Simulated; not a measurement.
## bcc Mo (1 1 0) on silicon (0 0 1) (film strained to the substrate, started from cuts of the bulks and a machine-learned relaxation)

A periodic stack without vacuum, bcc Mo (1 1 0) on silicon (0 0 1) (film strained to the substrate, started from cuts of the bulks and a machine-learned relaxation): substrate slab Si60, film Mo50, surface cells [[0, -1], [5, 1]] and [[3, 1], [8, 6]], film strained by +1.2 and +4.6 %, outermost planes Si/Si and Mo/Mo as cut, which need not be the usual terminations and can put a slab off its formula.

The start was prepared with a machine-learned potential, and the result is one local minimum, with the in-plane cell held and forces under 0.04 eV/Å; the film can end far from its bulk form.

These are PBE (plane waves to 420 eV, PAW) values and carry that method's errors. No spin–orbit coupling; the runs are not spin-polarised; PBE gaps are too small against experiment. Its k-point mesh 6×2×1, Fermi–Dirac width 0.05 eV.

interface area: 74.8 Å²
period: 26.06 Å
gaps between the outermost planes at the two interfaces: 1.64 and 1.48 Å
Mo–Si contacts across the interfaces within 1.22 times the sum of covalent radii: 70, mean 2.69 Å
hole barrier (PBE): 0.26 eV
electron barrier (PBE): 0.35 eV

```yaml
crystal:
  lattice:
    - [5.47015, 0.00011, 0.01358]
    - [8.20490, 13.67493, 0.10312]
    - [-0.12087, 0.82660, 26.06608]
  atoms:
    - { symbol: Si, position: [0.74647, 0.10055, 0.03787] }
    - { symbol: Si, position: [0.17755, 0.20496, 0.06187] }
    - { symbol: Si, position: [0.55495, 0.31884, 0.04164] }
    - { symbol: Si, position: [0.65879, 0.62342, 0.05534] }
    - { symbol: Si, position: [0.05768, 0.74042, 0.04320] }
    - { symbol: Si, position: [0.30001, 0.02188, 0.04628] }
    - { symbol: Si, position: [0.97244, 0.40344, 0.04166] }
    - { symbol: Si, position: [0.31134, 0.51355, 0.04347] }
    - { symbol: Si, position: [0.51896, 0.81055, 0.04331] }
    - { symbol: Si, position: [0.87005, 0.92322, 0.04708] }
    - { symbol: Si, position: [0.54100, 0.99654, 0.17432] }
    - { symbol: Si, position: [0.72061, 0.20116, 0.17307] }
    - { symbol: Si, position: [0.91468, 0.40750, 0.16934] }
    - { symbol: Si, position: [0.12717, 0.60446, 0.17315] }
    - { symbol: Si, position: [0.30838, 0.81053, 0.17236] }
    - { symbol: Si, position: [0.58477, 0.11051, 0.12154] }
    - { symbol: Si, position: [0.80918, 0.30501, 0.11904] }
    - { symbol: Si, position: [0.02864, 0.51099, 0.11591] }
    - { symbol: Si, position: [0.28353, 0.69350, 0.12289] }
    - { symbol: Si, position: [0.41895, 0.90931, 0.11922] }
    - { symbol: Si, position: [0.03776, 0.99591, 0.28099] }
    - { symbol: Si, position: [0.23497, 0.19388, 0.27693] }
    - { symbol: Si, position: [0.43018, 0.39475, 0.27550] }
    - { symbol: Si, position: [0.64112, 0.59855, 0.27496] }
    - { symbol: Si, position: [0.83050, 0.79803, 0.27988] }
    - { symbol: Si, position: [0.13319, 0.09537, 0.22513] }
    - { symbol: Si, position: [0.31860, 0.29940, 0.22332] }
    - { symbol: Si, position: [0.53185, 0.49958, 0.22523] }
    - { symbol: Si, position: [0.72726, 0.70585, 0.22361] }
    - { symbol: Si, position: [0.93279, 0.89973, 0.22897] }
    - { symbol: Si, position: [0.54170, 0.99076, 0.38704] }
    - { symbol: Si, position: [0.74481, 0.18996, 0.38457] }
    - { symbol: Si, position: [0.93343, 0.38855, 0.37759] }
    - { symbol: Si, position: [0.16619, 0.58830, 0.37885] }
    - { symbol: Si, position: [0.35223, 0.78530, 0.38433] }
    - { symbol: Si, position: [0.63616, 0.09323, 0.33242] }
    - { symbol: Si, position: [0.83458, 0.28950, 0.32753] }
    - { symbol: Si, position: [0.04208, 0.49317, 0.32838] }
    - { symbol: Si, position: [0.25133, 0.69324, 0.32775] }
    - { symbol: Si, position: [0.44105, 0.89307, 0.33416] }
    - { symbol: Si, position: [0.09533, 0.96810, 0.49256] }
    - { symbol: Si, position: [0.25598, 0.19181, 0.48980] }
    - { symbol: Si, position: [0.31684, 0.42036, 0.47866] }
    - { symbol: Si, position: [0.81048, 0.54502, 0.48233] }
    - { symbol: Si, position: [0.85496, 0.77710, 0.48738] }
    - { symbol: Si, position: [0.14347, 0.08834, 0.44151] }
    - { symbol: Si, position: [0.33082, 0.29254, 0.43164] }
    - { symbol: Si, position: [0.56206, 0.48572, 0.43382] }
    - { symbol: Si, position: [0.77910, 0.67801, 0.43229] }
    - { symbol: Si, position: [0.95758, 0.88233, 0.43723] }
    - { symbol: Si, position: [0.29581, 0.03945, 0.56790] }
    - { symbol: Si, position: [0.58930, 0.16600, 0.56158] }
    - { symbol: Si, position: [0.99237, 0.27050, 0.56299] }
    - { symbol: Si, position: [0.25850, 0.54834, 0.56409] }
    - { symbol: Si, position: [0.68007, 0.64826, 0.56355] }
    - { symbol: Si, position: [0.84444, 0.97484, 0.56760] }
    - { symbol: Si, position: [0.42043, 0.35984, 0.56553] }
    - { symbol: Si, position: [0.82286, 0.45828, 0.56507] }
    - { symbol: Si, position: [0.10553, 0.73268, 0.56640] }
    - { symbol: Si, position: [0.48263, 0.85147, 0.55080] }
    - { symbol: Mo, position: [0.68900, 0.38045, 0.64010] }
    - { symbol: Mo, position: [0.09589, 0.48082, 0.63835] }
    - { symbol: Mo, position: [0.91778, 0.67633, 0.63985] }
    - { symbol: Mo, position: [0.50513, 0.58309, 0.63814] }
    - { symbol: Mo, position: [0.71423, 0.87944, 0.63102] }
    - { symbol: Mo, position: [0.32817, 0.78814, 0.63141] }
    - { symbol: Mo, position: [0.11951, 0.98190, 0.64301] }
    - { symbol: Mo, position: [0.90689, 0.17788, 0.63552] }
    - { symbol: Mo, position: [0.51728, 0.08291, 0.64130] }
    - { symbol: Mo, position: [0.29115, 0.28057, 0.63763] }
    - { symbol: Mo, position: [0.11121, 0.22402, 0.72222] }
    - { symbol: Mo, position: [0.51439, 0.32395, 0.72183] }
    - { symbol: Mo, position: [0.31856, 0.52390, 0.72246] }
    - { symbol: Mo, position: [0.91546, 0.42320, 0.72191] }
    - { symbol: Mo, position: [0.11931, 0.72643, 0.71966] }
    - { symbol: Mo, position: [0.71291, 0.62549, 0.72092] }
    - { symbol: Mo, position: [0.52494, 0.82403, 0.72012] }
    - { symbol: Mo, position: [0.32511, 0.02424, 0.72260] }
    - { symbol: Mo, position: [0.92055, 0.92375, 0.72125] }
    - { symbol: Mo, position: [0.71568, 0.12596, 0.72254] }
    - { symbol: Mo, position: [0.52770, 0.06959, 0.80535] }
    - { symbol: Mo, position: [0.92699, 0.16870, 0.80521] }
    - { symbol: Mo, position: [0.72800, 0.36746, 0.80558] }
    - { symbol: Mo, position: [0.32817, 0.26744, 0.80624] }
    - { symbol: Mo, position: [0.52900, 0.56921, 0.80435] }
    - { symbol: Mo, position: [0.12655, 0.46851, 0.80469] }
    - { symbol: Mo, position: [0.92706, 0.66912, 0.80385] }
    - { symbol: Mo, position: [0.72637, 0.86816, 0.80422] }
    - { symbol: Mo, position: [0.32688, 0.76855, 0.80354] }
    - { symbol: Mo, position: [0.12756, 0.96858, 0.80507] }
    - { symbol: Mo, position: [0.93742, 0.91089, 0.88656] }
    - { symbol: Mo, position: [0.32358, 0.01307, 0.88820] }
    - { symbol: Mo, position: [0.14009, 0.21261, 0.88968] }
    - { symbol: Mo, position: [0.73871, 0.11290, 0.89097] }
    - { symbol: Mo, position: [0.94479, 0.41308, 0.88725] }
    - { symbol: Mo, position: [0.54690, 0.31006, 0.88894] }
    - { symbol: Mo, position: [0.33388, 0.51528, 0.88654] }
    - { symbol: Mo, position: [0.13479, 0.71109, 0.88773] }
    - { symbol: Mo, position: [0.73488, 0.61325, 0.88792] }
    - { symbol: Mo, position: [0.53463, 0.81102, 0.88636] }
    - { symbol: Mo, position: [0.33745, 0.75580, 0.96964] }
    - { symbol: Mo, position: [0.73429, 0.85619, 0.96812] }
    - { symbol: Mo, position: [0.54427, 0.04786, 0.96807] }
    - { symbol: Mo, position: [0.13886, 0.95489, 0.97257] }
    - { symbol: Mo, position: [0.34886, 0.25042, 0.97935] }
    - { symbol: Mo, position: [0.97309, 0.16898, 0.98116] }
    - { symbol: Mo, position: [0.74715, 0.36604, 0.96734] }
    - { symbol: Mo, position: [0.55794, 0.55791, 0.97401] }
    - { symbol: Mo, position: [0.16136, 0.45628, 0.96723] }
    - { symbol: Mo, position: [0.94074, 0.65420, 0.97526] }
```
